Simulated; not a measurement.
This concerns the reaction energy. Reaction: 3 I (Cmce) + Pb (fcc) + 1/2 H2 (gas) + H2S (gas) → PbH3SI3 (R3m). The sign is products less reactants.

PbH3SI3 (R3m), 8 atoms in the cell; this is a structure built by hand that this text hasn't matched to a measured one, k-point mesh 6×6×6 on the run's own vectors.
```yaml
crystal:
  lattice:
    - [4.47751, 2.58509, 3.68152]
    - [-4.47751, 2.58509, 3.68152]
    - [0.00000, -5.17019, 3.68152]
  atoms:
    - { symbol: Pb, position: [0.95325, 0.95325, 0.95325] }
    - { symbol: I, position: [0.44864, 0.94357, 0.94357] }
    - { symbol: I, position: [0.94357, 0.44864, 0.94357] }
    - { symbol: I, position: [0.94357, 0.94357, 0.44864] }
    - { symbol: S, position: [0.52734, 0.52734, 0.52734] }
    - { symbol: H, position: [0.67652, 0.67652, 0.45528] }
    - { symbol: H, position: [0.67652, 0.45528, 0.67652] }
    - { symbol: H, position: [0.45528, 0.67652, 0.67652] }
```

I (Cmce), 4 atoms in the cell, k-point mesh 10×10×4 on the run's own vectors. Conventional cell: a = 7.348 Å, b = 4.486 Å, c = 9.650 Å, α = 90.00°, β = 90.00°, γ = 90.00°.

Pb (fcc, Fm-3m), 1 atom in the cell, k-point mesh 20×20×20 on the run's own vectors. Conventional cell: a = 4.959 Å, b = 4.959 Å, c = 4.959 Å, α = 90.00°, β = 90.00°, γ = 90.00°.

An isolated H2 molecule (singlet) in a box of 11 × 11 × 13 Å.

An isolated H2S molecule (singlet) in a box of 11 × 13 × 13 Å.

Computed with an electronic-structure code (plane waves, PAW), the program's default PAW set, cutoff 420 eV, 500 eV for r2SCAN. The structures are at rest with PBE+D3(BJ); other levels are single points on them. HSE06 runs on coarser k-point meshes, mended by the PBE difference between the two meshes. Some cells are metallic or hold partly filled levels, where a hybrid on a coarse mesh is less sure. Neutral cells; Fermi-Dirac smearing of at most 0.10 eV in the solids, energies taken to zero width. The lattices are those relaxed with PBE+D3(BJ), so at other levels the solids can be strained, which adds to the spread. A dispersion term (D3(BJ), or D4 for r2SCAN) was computed beside these levels and is taken off wherever the name lacks it. Nuclei at rest; no vibrational terms. No structure search was made; lower ones may exist. Spin-orbit coupling is left out.

Question: What is the computed value (r2SCAN+D4)?

Answer: -2.46 eV, for 3 I (Cmce) + Pb (fcc) + 1/2 H2 (gas) + H2S (gas) → PbH3SI3 (R3m).

Question: How does the value move with the functional?

Answer: 
```tsv
Method	value (eV)	less r2SCAN+D4
PBE+D3(BJ)	-2.03	0.43
r2SCAN	-2.48	-0.02
HSE06	-2.43	0.03
```

The levels shown span 0.45 eV, from r2SCAN (-2.48) to PBE+D3(BJ) (-2.03).

The program is a first-principles code.
